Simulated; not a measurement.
# Effect of uniaxial strain ε_xx = −2.00 % on Ru

The reference is Ru in the hcp (Mg type) structure (space group P6_3/mmc, No. 194; a = 2.7219 Å, c = 4.2940 Å; relaxed with 0.1 eV smearing). Axes: x lies along a and z along c of the hexagonal cell.

It is then changed as follows: uniaxial strain ε_xx = −2.00 %, all other strain components held at zero; the atoms relax in the strained cell.

Level of theory: PBE (plane waves to 420 eV, PAW, no SOC). Γ-centred 24×24×14 mesh, Fermi–Dirac width 0.1 eV.

The volume per atom drops by 0.28 Å³, from 13.78 Å³ to 13.50 Å³ and the shortest interatomic distance drops by 0.022 bohr to 5.006 bohr. The energy rises by 10 meV/atom and the pressure (mean of the normal stresses, compression positive) goes from zero to 6.6 GPa. The band gap is still zero and the stress (xx, yy, zz, yz, xz, xy; compression positive) is (12.4, 3.8, 3.6, 0.0, 0.0, 0.0) GPa.

Final structure:

```yaml
crystal:
  lattice:
    - [2.66748, 0.00000, 0.00000]
    - [-1.33374, 2.35725, 0.00000]
    - [0.00000, 0.00000, 4.29398]
  atoms:
    - { symbol: Ru, position: [0.66581, 0.33162, 0.75000] }
    - { symbol: Ru, position: [0.33419, 0.66838, 0.25000] }
```

Whether these cells are dynamically stable was not tested. The final runs are not spin-polarised.

The program is a first-principles code.
